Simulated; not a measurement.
# Migration barriers: interstitial Al in corundum, charge state +3

Defect migration in corundum: interstitial Al, charge state +3. Level of theory: PBE, PAW (plane waves to 420 eV).

Settings: 120 host sites, the relaxed PBE lattice, the Γ point alone, smearing 0.01 eV, spin-restricted, no image-charge correction. No zero-point or tunnelling terms. The charge state is imposed; whether it is stable for some Fermi level was not computed. Sites that were not tried may lie lower.

Barriers: single points on a 2×2×2 k-point mesh shifted by half a step along c at the bands' geometries.

```
Route                                                                                                     Start site over the lowest site run (eV)  Hop (Å)  Forward barrier (eV)  Backward barrier (eV)     Neighbours at the start  Neighbours at the saddle  Saddle order  Forward, on the band's own sampling (eV)
--------------------------------------------------------------------------------------------------------  ----------------------------------------  -------  --------------------  ---------------------  --------------------------  ------------------------  ------------  ----------------------------------------
Al moves alone to another site                                                                                                                0.00     1.13                  0.99                   0.03  3 O at 1.82, 3 O at 2.10 Å             3 O at 1.75 Å   first order                                      0.99
a concerted move, in which Al travels most (a rearrangement that moves the defect's centre by under 1 Å)                                      0.96     1.22                  0.26                   0.26  3 O at 1.74, 3 O at 2.25 Å             3 O at 1.69 Å   first order                                      0.27
```

Paths come from nudged elastic bands with a climbing image. Of the routes that converged and passed our checks, the lowest saddle point lies 0.99 eV above the lowest of the sites run (Al moves alone to another site); other sites, such as split forms, and other routes may lie lower.  A further band (a concerted move, in which Al travels most, 1.57 Å) gave 1.22 eV forward on its own sampling, 1.22 eV above the lowest site run, but a shoulder points to a second hump between its images, so it is not taken as a result.
